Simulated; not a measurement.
Worked example: self-consistent single point of MgSc₃Ru₂ (P4/mmm, 6 atoms in the cell) in the unnamed code

Computed with PBEsol, PAW files made with PBE (plane waves; the unnamed code).

This input was run:

Unnamed-code input:
```yaml
crystal:
  lattice:
    - [3.26799100, 0.00000000, 0.00000000]
    - [0.00000000, 3.26799100, 0.00000000]
    - [0.00000000, 0.00000000, 10.92427500]
  atoms:
    - { symbol: Mg, position: [0.50000000, 0.50000000, 0.50000000] }
    - { symbol: Sc, position: [0.00000000, 0.00000000, 0.00000000] }
    - { symbol: Sc, position: [0.00000000, 0.00000000, 0.71455000] }
    - { symbol: Sc, position: [0.00000000, 0.00000000, 0.28545000] }
    - { symbol: Ru, position: [0.50000000, 0.50000000, 0.84736000] }
    - { symbol: Ru, position: [0.50000000, 0.50000000, 0.15264000] }
kpoints:
  mp_grid: { grid: [7, 7, 3] }
hamiltonian:
  xc: pbesol
  pseudopotentials: { paw: { folder: ./paw }, kind: paw }
scf:
  occupations: { method: fermi_dirac, width: 0.1 eV }
output:
  forces: true
  eigenvalues: true
  stress: true
```

Output, abridged:

```
WARN basis.ecutwfc = 420 eV, the default
Pseudopotentials: kind: paw
Pseudopotential: Mg, paw, valence charge 10
Pseudopotential: Sc, paw, valence charge 11
Pseudopotential: Ru, paw, valence charge 16
Crystal: 6 atoms, lattice volume = 116.669 Å³
Basis set: ecut = 420 eV, 2293 PW (Γ), exchange–correlation on 48×48×150 points (8 copies of the dense FFT grid, shifted against one another)
Bands: 45, of which v1, the nominal top of the filled ones, is band 38 counted from 1 (37 counted from 0)
Symmetry: 16 space group operations
Space group: P4/mmm (ITA 123), of the structure as read, at distance tolerance 4.9e-5 Å
k-points: 20 of 147
PAW frozen core: Mg, regenerated for the run's functional, and the local potential with it
PAW frozen core: Sc, regenerated for the run's functional, and the local potential with it
PAW frozen core: Ru, regenerated for the run's functional, and the local potential with it
Initial density: superposition of atomic densities (chi_scale 0.1, normalization cell, long waves 44 % of neutral atoms (reshape's long-wave potential 1.44 eV rms, cloud 3.16 Å wide))
Initial wavefunctions: pseudopotential atomic-orbital guess
Eigensolver: davidson
Functional: x = pbesol(κ = 0.804, μ = 0.12345679012345678), c = pbesol(β = 0.046)
SCF iter   1: F=—  HF=-19900.920448 eV  |F-HF|=—  |Δ(HF+E_count)|=         —  Δρ=2.99e-1  dr2=4.06e2  ethr=3.10e-3  ⟨swp⟩=6.5  Hψ=3751  notcnv=0
all-band conjugate gradients solve this SCF's bands
preconditioner: auto → Kerker (q_TF=auto, 2.535 Å⁻¹)
SCF iter   2: F=—  HF=-19883.246608 eV  |F-HF|=—  |Δ(HF+E_count)|=    1.77e1  Δρ=6.68e-2  dr2=3.01e1  ethr=3.10e-3  ⟨swp⟩=4.0  Hψ=2380  notcnv=0
SCF iter   3: F=—  HF=-19882.029871 eV  |F-HF|=—  |Δ(HF+E_count)|=    1.22e0  Δρ=2.25e-2  dr2=3.56e0  ethr=3.10e-3  ⟨swp⟩=3.8  Hψ=1636  notcnv=0
SCF iter   4: F=—  HF=-19881.827102 eV  |F-HF|=—  |Δ(HF+E_count)|=   2.03e-1  Δρ=6.03e-3  dr2=4.66e-2  ethr=3.10e-3  ⟨swp⟩=4.0  Hψ=1903  notcnv=0
SCF iter   5: F=—  HF=-19881.825525 eV  |F-HF|=—  |Δ(HF+E_count)|=   1.58e-3  Δρ=2.30e-3  dr2=1.49e-2  ethr=6.22e-5  ⟨swp⟩=2.8  Hψ=1522  notcnv=0
SCF iter   6: F=—  HF=-19881.823968 eV  |F-HF|=—  |Δ(HF+E_count)|=   1.56e-3  Δρ=5.90e-4  dr2=4.28e-4  ethr=1.98e-5  ⟨swp⟩=1.9  Hψ=1072  notcnv=0
SCF iter   7: F=—  HF=-19881.823928 eV  |F-HF|=—  |Δ(HF+E_count)|=   4.06e-5  Δρ=1.37e-4  dr2=3.59e-5  ethr=5.71e-7  ⟨swp⟩=2.1  Hψ=1332  notcnv=0
SCF iter   8: F=—  HF=-19881.823897 eV  |F-HF|=—  |Δ(HF+E_count)|=   3.12e-5  Δρ=4.65e-5  dr2=8.71e-6  ethr=4.78e-8  ⟨swp⟩=1.9  Hψ=1060  notcnv=0
SCF iter   9: F=—  HF=-19881.823895 eV  |F-HF|=—  |Δ(HF+E_count)|=   1.05e-6  Δρ=1.26e-5  dr2=3.36e-7  ethr=1.16e-8  ⟨swp⟩=2.1  Hψ=1154  notcnv=0
SCF iter  10: F=-19881.823895 eV  HF=-19881.823895 eV  |F-HF|=2.40e-8  |Δ(HF+E_count)|=   8.15e-8  Δρ=3.42e-6  dr2=2.42e-8  ethr=1.33e-10  ⟨swp⟩=8.2  Hψ=3796  notcnv=0
SCF 1 converged in 10 iterations: F = -19881.823895 eV  dr2 = 2.42e-8
SCF converged after 10 iterations
Free energy (F): -19881.823895 eV
Harris-Foulkes:  -19881.823895 eV  (|F-HF|=2.40e-8)
Internal energy: -19881.699470 eV  (E = F + TS)
E sigma→0 (E₀):  -19881.761683 eV
Entropy (-TS):   -0.124425 eV (-20.738 meV/atom)
Fermi energy:    11.892190 eV
--- Per-component energies (eV) ---
  E_band       = -1134.394671
  E_kinetic    = 1610.061573
  E_local      = -9193.038245  (includes V_loc(G=0)·N_el)
  E_nonlocal   = 1462.494711
  E_hartree    = 3449.217356
  E_xc         = -617.794658
  E_vxc        = -775.800150  (∫ρ·V_xc dr)
  E_paw        = -10072.938825  (= ΣΔE_a)
  E_vpaw       = -1136.554687  (= ΣTr[D̂ρ^β])
  E_aug_tail   = 0.001224  (compensation charges beyond the density's cutoff)
  E_ewald      = -6520.655138
  E_core_change = 0.952531  (= ΣΔE_core)
  E_smearing   = -0.124425  (= −TS)
  E_closure    = 0.000000  (closes the sum)
  Σ components = -19881.823895   (vs F -19881.823895, Δ=0.00e0)
--- Forces (eV/Å), atoms counted from 1 ---
  atom   1  Mg     0.00000000    -0.00000000     0.00000000
  atom   2  Sc    -0.00000000     0.00000000     0.00000000
  atom   3  Sc     0.00000000     0.00000000     0.40811575
  atom   4  Sc     0.00000000     0.00000000    -0.40811575
  atom   5  Ru    -0.00000000     0.00000000    -0.03218596
  atom   6  Ru    -0.00000000     0.00000000     0.03218596
  max |Σ_I F_I| component: 6.25e-17 eV/Å
--- Stress (GPa, compression-positive) ---
       -5.445944       0.000000       0.000000
        0.000000      -5.445944       0.000000
        0.000000       0.000000      -5.523056
  P = ⅓ Tr σ = -5.4716 GPa (-54.716 kbar)
  The stress holds the Pulay correction. Without it, at fixed plane waves, as pw.x and ABINIT print it: P = -5.5113 GPa
--- Band table (eV; the first three rows and the last of 20) ---
  k-point 0: bands = ["-63.3117", "-59.7346", "-59.7329", "-36.9148", "-36.9145", "-36.5623", "-30.2515", "-30.2515", "-30.2477", "-29.7754", "-29.7503", "-29.7462", "-29.7462", "-29.7431", "-29.7431", "-15.7464", "-15.7115", "-15.5241", "-15.5241", [...]
  k-point 1: bands = ["-63.3117", "-59.7346", "-59.7329", "-36.9148", "-36.9145", "-36.5623", "-30.2515", "-30.2515", "-30.2477", "-29.7754", "-29.7503", "-29.7462", "-29.7462", "-29.7431", "-29.7431", "-15.7485", "-15.7092", "-15.5241", "-15.5241", [...]
  k-point 2: bands = ["-63.3115", "-59.7337", "-59.7320", "-36.9112", "-36.9108", "-36.5583", "-30.2540", "-30.2513", "-30.2475", "-29.7761", "-29.7590", "-29.7576", "-29.7492", "-29.7446", "-29.7416", "-15.7388", "-15.7056", "-15.5667", "-15.5664", [...]
  k-point 19: bands = ["-63.3104", "-59.7259", "-59.7243", "-36.8745", "-36.8741", "-36.5208", "-30.2628", "-30.2628", "-30.2455", "-29.8140", "-29.8129", "-29.8097", "-29.8093", "-29.7697", "-29.7402", "-15.7105", "-15.7097", "-15.7085", [...]
```

The run converged in 10 iterations.

The starting cell comes from a database of computed structures (which also holds hypothetical and non-ambient phases and stackings), without a prior relaxation at this level. Its lattice was rescaled by a random factor within 2.5 % of one. Spin polarisation is off. With a pressure of about -5 GPa the cell is away from its equilibrium volume at this level. The unnamed code's pressure includes its estimate of the finite-basis (Pulay) stress.
